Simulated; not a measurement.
```
CELL_PARAMETERS angstrom
      8.64793     0.00098    -0.12603
      0.00027     8.64854     0.09381
     -2.19234     1.22024    31.11508
ATOMIC_POSITIONS crystal
  Si 0.72059 0.62486 0.04753
  Si 0.31047 0.81747 0.06163
  Si 0.51261 0.19440 0.06245
  Si 0.11970 0.42013 0.04941
  Si 0.90402 0.00609 0.05566
  Si 0.50308 0.78807 0.01241
  Si 0.07345 0.87122 0.01544
  Si 0.31063 0.28227 0.01213
  Si 0.95541 0.61442 0.00835
  Si 0.65346 0.03670 0.01689
  Si 0.84160 0.30293 0.14111
  Si 0.44859 0.49501 0.14244
  Si 0.64021 0.89204 0.14620
  Si 0.22540 0.10456 0.14436
  Si 0.03876 0.69232 0.14247
  Si 0.63383 0.41167 0.09497
  Si 0.23108 0.59518 0.09989
  Si 0.41856 0.00031 0.10758
  Si 0.02091 0.21345 0.09451
  Si 0.82072 0.80036 0.10007
  Si 0.76902 0.57923 0.23239
  Si 0.36243 0.77997 0.23089
  Si 0.56567 0.18192 0.23043
  Si 0.16738 0.38219 0.23178
  Si 0.96337 0.98334 0.23115
  Si 0.55393 0.68409 0.18899
  Si 0.14662 0.88859 0.18680
  Si 0.35216 0.29191 0.18705
  Si 0.95391 0.48808 0.18756
  Si 0.75381 0.09402 0.18614
  Si 0.89001 0.26489 0.31960
  Si 0.49260 0.46646 0.31986
  Si 0.69121 0.86511 0.31886
  Si 0.29570 0.06284 0.31847
  Si 0.09269 0.66844 0.32000
  Si 0.67785 0.37256 0.27550
  Si 0.27708 0.57332 0.27603
  Si 0.48003 0.97232 0.27396
  Si 0.07978 0.17281 0.27566
  Si 0.87996 0.77616 0.27551
  Si 0.80914 0.55130 0.40998
  Si 0.43512 0.75434 0.41217
  Si 0.61764 0.14535 0.40840
  Si 0.21353 0.35654 0.40225
  Si 0.02413 0.94232 0.40388
  Si 0.60524 0.66075 0.36388
  Si 0.22007 0.85411 0.36407
  Si 0.40643 0.25442 0.36245
  Si 0.99473 0.46373 0.36296
  Si 0.80441 0.05456 0.36333
  Si 0.92642 0.19453 0.49103
  Si 0.49438 0.35498 0.49686
  Si 0.83437 0.92553 0.49977
  Si 0.34764 0.09936 0.49231
  Si 0.15068 0.61717 0.49150
  Si 0.71797 0.33759 0.45377
  Si 0.34004 0.53117 0.44914
  Si 0.55406 0.94757 0.46059
  Si 0.12412 0.14795 0.44375
  Si 0.93597 0.74594 0.45154
  N  0.23626 0.57393 0.65115
  N  0.73795 0.57342 0.65208
  N  0.48794 0.82269 0.65224
  N  0.98688 0.82385 0.65219
  N  0.23850 0.07435 0.65214
  N  0.73716 0.07336 0.65268
  N  0.48745 0.32462 0.65166
  N  0.98751 0.32275 0.65165
  N  0.47014 0.58882 0.58418
  N  0.96193 0.58655 0.58388
  N  0.71072 0.83326 0.58538
  N  0.21743 0.83828 0.58299
  N  0.47286 0.08463 0.58529
  N  0.96140 0.08461 0.58711
  N  0.71916 0.33561 0.58420
  N  0.21577 0.33607 0.58182
  N  0.27916 0.54973 0.78704
  N  0.77895 0.54905 0.78651
  N  0.52959 0.79930 0.78713
  N  0.02942 0.79906 0.78723
  N  0.27975 0.04951 0.78823
  N  0.77942 0.04915 0.78728
  N  0.52887 0.29888 0.78780
  N  0.02923 0.29948 0.78747
  N  0.50824 0.56125 0.72038
  N  0.00864 0.56122 0.72021
  N  0.75858 0.81106 0.72117
  N  0.25858 0.81129 0.72011
  N  0.50919 0.06132 0.72094
  N  0.00909 0.06144 0.72072
  N  0.75903 0.31099 0.72107
  N  0.25836 0.31179 0.72009
  N  0.32060 0.52881 0.92420
  N  0.81737 0.52234 0.92077
  N  0.57866 0.77309 0.92295
  N  0.07183 0.77323 0.92140
  N  0.31872 0.02482 0.92548
  N  0.82310 0.02247 0.92459
  N  0.56680 0.27349 0.92248
  N  0.06529 0.27940 0.92420
  N  0.55045 0.53680 0.85538
  N  0.04990 0.53781 0.85609
  N  0.80081 0.78626 0.85568
  N  0.30213 0.78776 0.85654
  N  0.55050 0.03709 0.85687
  N  0.05077 0.03597 0.85645
  N  0.80045 0.28672 0.85600
  N  0.29842 0.28774 0.85636
  Ti 0.47755 0.56872 0.65297
  Ti 0.99648 0.57340 0.65259
  Ti 0.74255 0.82472 0.65412
  Ti 0.23129 0.82560 0.65126
  Ti 0.48131 0.07940 0.65355
  Ti 0.99701 0.07330 0.65306
  Ti 0.73713 0.32129 0.65374
  Ti 0.23863 0.32279 0.65063
  Ti 0.20693 0.59005 0.58452
  Ti 0.72134 0.58729 0.58915
  Ti 0.48091 0.82793 0.58913
  Ti 0.94610 0.84195 0.58552
  Ti 0.23755 0.08436 0.58646
  Ti 0.71292 0.08097 0.58892
  Ti 0.48615 0.34763 0.58471
  Ti 0.95038 0.32486 0.58672
  Ti 0.53091 0.54875 0.78789
  Ti 0.02713 0.54998 0.78759
  Ti 0.77999 0.79815 0.78825
  Ti 0.28011 0.79899 0.78848
  Ti 0.53134 0.04942 0.78859
  Ti 0.02855 0.04857 0.78832
  Ti 0.78003 0.29921 0.78830
  Ti 0.27942 0.30009 0.78872
  Ti 0.25758 0.56131 0.71939
  Ti 0.75911 0.56196 0.71977
  Ti 0.50903 0.80950 0.71984
  Ti 0.00813 0.81163 0.72016
  Ti 0.26149 0.06181 0.71968
  Ti 0.75601 0.06060 0.71998
  Ti 0.51045 0.31344 0.71947
  Ti 0.00622 0.31151 0.71956
  Ti 0.58106 0.53371 0.91933
  Ti 0.05784 0.53425 0.92186
  Ti 0.82014 0.76672 0.92001
  Ti 0.33138 0.76235 0.92263
  Ti 0.58917 0.02042 0.92285
  Ti 0.05442 0.00962 0.92214
  Ti 0.82915 0.28254 0.91972
  Ti 0.30613 0.29301 0.92247
  Ti 0.29763 0.53639 0.85491
  Ti 0.80125 0.53558 0.85333
  Ti 0.54359 0.79166 0.85430
  Ti 0.05945 0.79048 0.85440
  Ti 0.30017 0.03898 0.85808
  Ti 0.80052 0.03747 0.85493
  Ti 0.54136 0.28304 0.85671
  Ti 0.05639 0.28356 0.85527
  Al 0.16906 0.87636 0.52134
  Al 0.17303 0.33777 0.52039
  Al 0.30692 0.01062 0.98657
  Al 0.58522 0.30012 0.98385
```

The first 60 atoms are the substrate (Si), the rest the film (TiN-rs).

Method: PBE (plane waves to 420 eV, PAW). Scalar-relativistic, without spin–orbit coupling; the runs are not spin-polarised; PBE gaps are too small against experiment. Its k-point mesh 3×3×1, Fermi–Dirac width 0.05 eV.

**Question.** Describe the bonding at the interfaces and give the barriers.

**Answer.** A periodic stack without vacuum, rock-salt TiN (0 0 1) on silicon (0 0 1), 2 Al added to 5 surface sites at each interface (film strained to the substrate, started from cuts of the bulks and a machine-learned relaxation; slabs Si60 and N48Ti48Al4, which can lie off the formulas): substrate slab Si60, film N48Ti48Al4, surface cells [[-3, -1], [-1, -2]] and [[0, -2], [4, 2]], film strained by +1.8 and +1.8 %, outermost planes Si/Si and NTi/NTi as cut, which need not be the usual terminations and can put a slab off its formula.
- interface area: 74.8 Å²
- period: 31.06 Å
- heights between the nearest atoms of the two slabs at the two interfaces: 0.64 and 0.68 Å
- Al–Si contacts across the interfaces within 1.22 times the sum of covalent radii: 12, mean 2.61 Å
- Si–Ti contacts across the interfaces within 1.22 times the sum of covalent radii: 11, mean 2.99 Å
- hole barrier (PBE): 0.14 eV
- electron barrier (PBE): 0.47 eV
